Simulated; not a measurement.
## Ga(As,N,Bi): Bi3Ga8As2N3

A 16-atom cell of Ga(As,N,Bi) started in the zinc blende structure, site fractions As 0.250, N 0.375, Bi 0.375, short-range order -0.14 among the nearest mixed sites (0 is random, a negative value favours unlike neighbours), space group Cm at the end, its cell sheared by up to 6° against the end member's.

All values below come from PBE (plane waves to 420 eV, PAW). Scalar-relativistic, without spin–orbit coupling; with elements this heavy it can move edges by tenths of an eV. Its k-point mesh 4×4×4, Fermi–Dirac width 0.01 eV.

| Property | Result |
|---|---|
| volume per atom | 23.02 Å³ |
| Bi–Ga bonds | 2.825 Å on average, from 2.763 to 2.926 (12) |
| Ga–N bonds | 2.036 Å on average, from 1.894 to 2.187 (11) |
| As–Ga bonds | 2.506 Å on average, from 2.418 to 2.591 (8) |
| check of the structure type | not passed: over a tenth of the atoms count other neighbours than the ideal type within 1.2 times their shortest bond (scaled by covalent radii), so no mixing enthalpy is given |
| PBE gap over the mesh and listed points off it | closed or nearly so |

```yaml
crystal:
  lattice:
    - [-0.57194, 6.05723, 5.71417]
    - [5.56884, -0.08354, 5.25703]
    - [5.48537, 5.48537, -0.00007]
  atoms:
    - { symbol: Ga, position: [0.98414, 0.05119, 0.02740] }
    - { symbol: Ga, position: [0.98413, 0.05120, 0.43726] }
    - { symbol: Ga, position: [0.93611, 0.48488, 0.03951] }
    - { symbol: Ga, position: [0.87916, 0.54278, 0.53903] }
    - { symbol: Ga, position: [0.61717, 0.90111, 0.99086] }
    - { symbol: Ga, position: [0.52746, 0.92183, 0.52535] }
    - { symbol: Ga, position: [0.54476, 0.50803, 0.97894] }
    - { symbol: Ga, position: [0.54475, 0.50803, 0.46829] }
    - { symbol: N, position: [0.02298, 0.19156, 0.14273] }
    - { symbol: Bi, position: [0.15211, 0.16045, 0.59373] }
    - { symbol: Bi, position: [0.13822, 0.62959, 0.13095] }
    - { symbol: Bi, position: [0.13822, 0.62960, 0.60124] }
    - { symbol: As, position: [0.63569, 0.10478, 0.13543] }
    - { symbol: As, position: [0.63569, 0.10478, 0.62410] }
    - { symbol: N, position: [0.64937, 0.59945, 0.12558] }
    - { symbol: N, position: [0.61006, 0.61072, 0.63960] }
```
